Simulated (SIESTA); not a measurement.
Worked example: self-consistent single point of the (001) slab of Ba(MgSb)2 (cut from a parent of space group no. 164; 5 atoms in the cell) in SIESTA.

Method: GGA PBEsol, numerical atomic orbitals DZP, PseudoDojo PBEsol standard norm-conserving potentials (rewritten from UPF to PSML) (SIESTA).

```yaml
crystal:
  lattice:
    - [4.78414, 0.00000, 0.00000]
    - [-2.39207, 4.14319, 0.00000]
    - [0.00000, 0.00000, 20.16310]
  atoms:
    - { symbol: Ba, position: [0.00000, 0.00000, 0.50000] }
    - { symbol: Mg, position: [0.66667, 0.33333, 0.65283] }
    - { symbol: Mg, position: [0.33333, 0.66667, 0.34717] }
    - { symbol: Sb, position: [0.66667, 0.33333, 0.39065] }
    - { symbol: Sb, position: [0.33333, 0.66667, 0.60935] }
```

Reference input (self-consistent single point, DFT, GGA PBEsol, numerical atomic orbitals DZP, PseudoDojo PBEsol standard norm-conserving potentials (rewritten from UPF to PSML)): XC.functional = GGA; XC.authors = PBEsol; potentials = PseudoDojo PBEsol standard; PAO.BasisSize = DZP; PAO.EnergyShift = 0.01 Ry; MeshCutoff = 400 Ry; kgrid.MonkhorstPack = 6 6 1; OccupationFunction = FD; ElectronicTemperature = 50 meV; MaxSCFIterations = 150; SCF.Mixer.Method = Broyden; SCF.Mixer.Weight = 0.25. This run's input differs from it in these lines:

```diff
@@ -30,3 +30,3 @@
 PAO.EnergyShift              0.01 Ry
-MeshCutoff                   400 Ry
+MeshCutoff                   280 Ry
 %block kgrid.MonkhorstPack
```

Output (repeated stretches shortened):

```
        iscf     Eharris(eV)        E_KS(eV)     FreeEng(eV)     dDmax    Ef(eV) dHmax(eV)
   scf:    1    -8919.171257    -8923.380208    -8923.380208  1.519357 -3.446494  4.403639
   scf:    2    -8925.039639    -8924.741249    -8924.741249  0.080459 -2.872252  3.004065
   scf:    3    -8925.014832    -8924.894954    -8924.894954  0.033442 -2.871529  2.102153
   scf:    4    -8925.025141    -8924.976386    -8924.976388  0.050811 -2.807664  0.651083
   scf:    5    -8924.981414    -8924.982538    -8924.982539  0.019533 -2.908578  0.185146
   [... 4 lines left out ...]
   scf:   10    -8924.984291    -8924.984291    -8924.984292  0.000139 -2.891811  0.000389
   scf:   11    -8924.984291    -8924.984291    -8924.984292  0.000031 -2.891928  0.000439
   scf:   12    -8924.984291    -8924.984291    -8924.984292  0.000016 -2.892004  0.000353
   scf:   13    -8924.984291    -8924.984291    -8924.984292  0.000008 -2.892056  0.000282
SCF Convergence by DM+H criterion
max |DM_out - DM_in|         :     0.0000079150
max |H_out - H_in|      (eV) :     0.0002824357
SCF cycle converged after 13 iterations

Using DM_out to compute the final energy and forces

siesta: E_KS(eV) =            -8924.9843

siesta: E_KS - E_eggbox =     -8924.9843

siesta: Atomic forces (eV/Ang):
     1   -0.000000   -0.000000    0.000176
     2   -0.000011    0.000006   -0.506751
     3    0.000011   -0.000006    0.506446
     4    0.000019   -0.000011   -0.579090
     5   -0.000019    0.000011    0.579107
   Tot    0.000000    0.000000   -0.000112
   Max    0.579107
   Res    0.280950    sqrt( Sum f_i^2 / 3N )
   Max    0.579107    constrained

Stress tensor Voigt[x,y,z,yz,xz,xy] (kbar):        5.82        5.94        1.79       -0.00        0.00        0.11
   [... lines left out ...]
siesta: FreeEng =     -8924.984292
   [... lines left out ...]

siesta: Cell volume =        399.665413 Ang**3

siesta: Pressure (static):
siesta:                Solid            Molecule  Units
siesta:          -0.00003071         -0.00002555  Ry/Bohr**3
siesta:          -0.00281971         -0.00234549  eV/Ang**3
siesta:          -4.51766627         -3.75788300  kBar

siesta: Electric dipole (a.u.)  =    0.000000    0.000000    0.000040
siesta: Electric dipole (Debye) =    0.000000    0.000000    0.000102
```

The run converged in 13 iterations. Against the reference run the free energy drops by 2.5 meV/atom, the largest force stays at 0.579 eV/Å and the gap on the mesh stays at 1.134 eV.

The starting cell comes from a database of computed structures (which also holds hypothetical and non-ambient phases and stackings), without a prior relaxation at this level. The slab is cut from that crystal, and its faces are unrelaxed. Its lattice was rescaled by up to half a per cent. Spin-orbit coupling is off. Values carry the incompleteness of an atom-centred basis. The basis of the alkali or alkaline-earth atoms may lack their empty d shell, which can raise the gap.

Cost on one core of a shared machine: roughly 40 s.
